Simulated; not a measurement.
## What a tighter setting buys: basis.ecutwfc, a (001) slab of BP (cut from a parent of space group no. 216; 12 atoms in the cell)

Cell: a = 3.2047 Å, b = 4.5321 Å, c = 26.4633 Å, α = 90.00°, β = 90.00°, γ = 135.00°.

Level of theory: PBE, PAW files (plane waves).

Base settings: basis.ecutwfc = 420 eV; kpoints.mp_grid.grid = 12 8 1; hamiltonian.xc = pbe; hamiltonian.pseudopotentials = {kind: paw} (the program's default PAW files); scf.occupations.method = fermi_dirac; scf.occupations.width = 0.1 eV.

Misses are taken against the tightest run, 840 eV, which need not be fully converged itself. The energy is the free energy per atom.

The count of work is k-points × plane waves × bands × iterations; it is no time, and leaves out set-up, grids and terms that scale otherwise. Core times come from one kind of shared machine and are given to one figure; runs under 30 s give none.

The starting cell comes from a database of computed structures (which also holds hypothetical and non-ambient phases and stackings), without a prior relaxation at this level. The slab is cut from that crystal, and its faces are unrelaxed. Its atoms were displaced at random. Spin polarisation is off, though cut faces can carry moments; the slab shows no gap. The two faces of this cut differ, and no dipole correction was used. In the base run, forces exceed 1 eV/Å.

```csv
basis.ecutwfc,energy less reference (meV/atom),largest difference in the force on any atom (eV/Å),count of work / reference,core time / reference (rough)
170 eV,814.40,0.691,0.093,–
210 eV,313.53,0.222,0.13,–
250 eV,116.57,0.055,0.16,0.2
295 eV,35.63,0.015,0.21,0.2
335 eV,10.83,0.006,0.25,0.3
380 eV,2.39,0.002,0.30,0.3
420 eV,0.62,0.000,0.35,0.3
485 eV,0.20,0.000,0.44,0.4
545 eV,0.12,0.000,0.52,0.5
630 eV,0.06,0.000,0.65,0.7
735 eV,0.03,0.000,0.81,0.8
840 eV,0.00,0.000,1.0,1
```

Coarsest setting among those run that, with all tighter ones, holds the energy within 20 meV/atom of the reference: 335 eV, off by 11 meV/atom; it needs 0.25 of the reference's count of work and about 0.3 of the reference's time.

Coarsest setting among those run that, with all tighter ones, holds the energy within 10 meV/atom of the reference: 380 eV, off by 2.4 meV/atom; it needs 0.30 of the reference's count of work and about 0.3 of the reference's time.

The step from 295 eV to 545 eV: it takes the miss in the energy from 36 to 0.12 meV/atom, for 2.5 times the count of work and roughly 2 times the time.

Keys are those of the program.
